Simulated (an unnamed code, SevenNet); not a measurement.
For PbI₂ (R-3m, No. 166), the machine-learned potential SevenNet-0 (trained on PBE and PBE+U data) gives:

- lattice parameter a: 4.677 Å
- lattice parameter c: 23.939 Å

Task: What does r²SCAN+rVV10 (unnamed code, plane waves, PAW) give for the same quantities?

Result: 
- lattice constant a: 4.561 Å (decreases by 2.5 %)
- lattice parameter c: 21.282 Å (shrinks by 11 %)

Changes are worked out from the printed values.

Unless a cell is named, each level is at its own relaxed cell (SevenNet-0 50.40, r²SCAN+rVV10 42.60 Å³/atom).

Levels without +SOC leave out spin–orbit coupling, which shifts energies and cells of such heavy elements.

The unnamed code's density-functional and Hartree–Fock values are scalar-relativistic unless marked +SOC, with PAW data made under PBE.
